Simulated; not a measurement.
This concerns the energy of the free Mo(110) sheet (cell A) over Mo (bcc, Im-3m). Reaction: 2 Mo (bcc) → cell A. The sign is products less reactants. The value is per atom of the right-hand side.

Cell A: a sheet of composition Mo2 laid out as a (110) plane of Mo (bcc, Im-3m), 2 atoms, oblique cell of 3.16 × 2.74 Å (7.1 Å²), symmetry Cmme, 2.0 Å thick under 16 Å of vacuum, in-plane vectors held at the crystal's; planes from bottom to top: Mo × 2; all atoms within 0.5 Å of the crystal's sites, so no reconstruction; a model cell; spin state with PBE: run without spin, k-point mesh 18×21×1.
```
CELL_PARAMETERS angstrom
      3.16109     0.00000     0.00000
      1.58054     2.23523     0.00000
      0.00000     0.00000    18.23523
ATOMIC_POSITIONS crystal
  Mo 0.50000 0.00000 0.44484
  Mo 0.00000 0.00000 0.55516
```

Reference: Mo (bcc, Im-3m), 1 atom in the cell, a perfect crystal on lattice vectors that match the other cells'; spin state with PBE: run without spin, k-point mesh 18×21×21 on the run's own vectors.

Plane-wave PAW calculations with the program, its default PAW set, cutoff 420 eV, 500 eV for r2SCAN. The structures are at rest with PBE, within the held lattices; other levels are single points on them. Neutral cells; Fermi-Dirac smearing of at most 0.10 eV in the solids, energies taken to zero width. The lattices are those relaxed with PBE or held as stated, so at other levels the solids can be strained, which adds to the spread. A dispersion term (D3(BJ), or D4 for r2SCAN) was computed beside these levels and is taken off wherever the name lacks it. Static lattices, no vibrational contributions. Cell A has symmetry Cmme and got no random move, so less symmetric positions, which may lie lower, weren't tried.

What is the computed value (PBE)?

1191 meV/atom, for 2 Mo (bcc) → cell A.

How does the value move with the functional?


```
Level   value (meV/atom)  less PBE
------  ----------------  --------
r2SCAN              1279        88
```

The levels span 88 meV/atom, from PBE (1191) to r2SCAN (1279).
